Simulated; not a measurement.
A structure of PtS2 on GaS (PtS2 octahedral (1T); the planes next to the gap being S below and S above; layers strained to one cell) off equilibrium:

```yaml
crystal:
  lattice:
    - [3.59134, 0.00000, 0.00000]
    - [-1.79567, 3.11019, 0.00000]
    - [0.00000, 0.00000, 28.20000]
  atoms:
    - { symbol: S, position: [0.66667, 0.33333, 0.31915] }
    - { symbol: Ga, position: [0.33333, 0.66667, 0.35780] }
    - { symbol: Ga, position: [0.33333, 0.66667, 0.44504] }
    - { symbol: S, position: [0.66667, 0.33333, 0.48369] }
    - { symbol: S, position: [0.00000, 0.00000, 0.59362] }
    - { symbol: Pt, position: [0.66667, 0.33333, 0.63723] }
    - { symbol: S, position: [0.33333, 0.66667, 0.68085] }
```

Computed with PBE (plane waves to 420 eV, PAW). No dispersion term, so the attraction between the layers is largely missing, and no spin–orbit coupling. Its k-point mesh 9×9×1, Fermi–Dirac width 0.01 eV. A dipole correction is on.

Problem. What forces act on the atoms (eV/Å, in the order given)?

Solution. 
```tsv
atom	Fx	Fy	Fz
S1	0.000	0.000	-0.099
Ga2	0.000	0.000	0.023
Ga3	0.000	0.000	-0.041
S4	0.000	0.000	0.003
S5	0.000	0.000	0.226
Pt6	0.000	0.000	0.003
S7	0.000	0.000	-0.114
```
